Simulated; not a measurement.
Junctions of GaN and ZnO (10-10), wurtzite type, 4/4 superlattices on the lattice of ZnO with an added in-plane strain; offsets are ZnO less GaN, HSE06 edges on the PBE line-up. Strains without a usable line-up are left out.

Values marked by level come from PBE (plane waves to 420 eV, PAW); HSE06 (plane waves to 420 eV, PAW). Geometries and values that name no level are of the first. No spin–orbit coupling; PBE gaps are too small against experiment. HSE06 ran on meshes of its own (6×4×4); its edges and gaps are taken over the mesh and over extra points off it, mostly where PBE has its edges.

```csv
lattice,added strain (%),valence offset (eV)
ZnO,-3,-0.85
ZnO,-1,withheld
ZnO,0,-0.91
ZnO,1,-0.91
ZnO,2,-0.94
```

Task: Fit y = a + b x to the rows shown by least squares, with x the second column and y the third, and predict the withheld row.

Result: The fit gives a = -0.903 and b = -0.0171, with a root-mean-square miss of 0.006 on the rows shown. At x = -1 it predicts -0.89; the run gives -0.85, a miss of -0.04 eV (fit less run). That is far more than the residual on the rows shown: with the withheld row back in, the offsets change in uneven steps, so the slope is only rough and the small residual of a four-point fit is no measure of its accuracy.
